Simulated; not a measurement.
Take TiAl (space group P4/mmm, No. 123) as the base.

```
TiAl
1.0
    2.79729     0.00000     0.00000
    0.00000     2.79729     0.00000
    0.00000     0.00000     4.03230
Al Ti
1 1
Direct
  0.50000   0.50000   0.50000
  0.00000   0.00000   0.00000
```

Cartesian axes are those of the cell as printed.

Calculations: PBEsol, PAW, 420 eV (without spin-orbit coupling).

Strains are applied to the cell and any free atomic positions relax; under biaxial strain the out-of-plane vector relaxes too.

One change was made to it. Results:

| quantity | base | after |
|---|---|---|
| pressure (mean of the normal stresses, compression positive) | 0.0 GPa | 2.7 GPa |

Problem. What was done to the base?
(A) uniaxial strain ε_zz = −0.91 %
(B) biaxial strain −1.06 %, plane normal [001], relaxed out of plane
(C) biaxial strain −0.82 %, plane normal [001], relaxed out of plane
(D) biaxial strain −2.15 %, plane normal [001], relaxed out of plane

Solution. D, biaxial strain −2.15 %, plane normal [001], relaxed out of plane. For comparison, the pressure in the other runs: uniaxial strain ε_zz = −0.91 % gives 1.1 GPa; biaxial strain −0.82 %, plane normal [001], relaxed out of plane gives 1.0 GPa; biaxial strain −1.06 %, plane normal [001], relaxed out of plane gives 1.3 GPa.

Without a gap, meshes like the base's 17×17×12 leave anisotropic stresses uncertain by several tenths of a GPa, and small strain energies with them. Whether these cells are dynamically stable was not tested. All final runs are without spin polarisation.
